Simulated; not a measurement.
This concerns the formation energy of YSiNO2 (P4/mmm) from the elements. Reaction: Si (diamond) + Y (hcp) + 1/2 N2 (gas) + O2 (gas) → YSiNO2 (P4/mmm). The sign is products less reactants. The value is per atom of the solid.

YSiNO2 (P4/mmm), 5 atoms in the cell; this is a structure built by hand that this text hasn't matched to a measured one, k-point mesh 10×10×10 on the run's own vectors.
```xyz
5
Lattice="3.5785 0.0000 0.0000 0.0000 3.5785 0.0000 0.0000 0.0000 3.6969" Properties=species:S:1:pos:R:3 pbc="T T T"
Y      0.0000     0.0000    -0.0080
Si     1.7892     1.7892     1.8410
O      1.7892     0.0000     1.8413
O      0.0000     1.7892     1.8413
N      1.7892     1.7892    -0.0073
```

Si (diamond, Fd-3m), 2 atoms in the cell, k-point mesh 10×10×10 on the run's own vectors. Conventional cell: a = b = c = 5.444 Å, α = β = γ = 90.00°.

Y (hcp, P6₃/mmc), 2 atoms in the cell, k-point mesh 24×24×10 on the run's own vectors. Conventional cell: a = 3.6812 Å, b = 3.6812 Å, c = 5.7187 Å, α = 90.00°, β = 90.00°, γ = 120.00°.

An isolated N2 molecule (singlet) in a box of 11 × 11 × 13 Å.

An isolated O2 molecule (triplet) in a box of 11 × 11 × 13 Å.

All numbers come from an electronic-structure code, plane waves with PAW, the program's default PAW set, cutoff 420 eV, 500 eV for r2SCAN. The structures are at rest with r2SCAN; other levels are single points on them. HSE06 runs on coarser k-point meshes, mended by the r2SCAN difference between the two meshes. Some cells are metallic or hold partly filled levels, where a hybrid on a coarse mesh is less sure. Neutral cells; Fermi-Dirac smearing of at most 0.10 eV in the solids, energies taken to zero width. The lattices are those relaxed with r2SCAN, so at other levels the solids can be strained, which adds to the spread. A dispersion term (D3(BJ), or D4 for r2SCAN) was computed beside these levels and is taken off wherever the name lacks it. No zero-point or thermal terms. No structure search was made; lower ones may exist.

Q: What value does r2SCAN give?

A: -2.53 eV/atom, for Si (diamond) + Y (hcp) + 1/2 N2 (gas) + O2 (gas) → YSiNO2 (P4/mmm).

Q: What do the other levels give, and how wide is the spread?

A: 
| Functional | value (eV/atom) | less r2SCAN |
|---|---|---|
| HSE06 | -2.40 | 0.13 |

The levels span 0.13 eV/atom, from r2SCAN (-2.53) to HSE06 (-2.40).
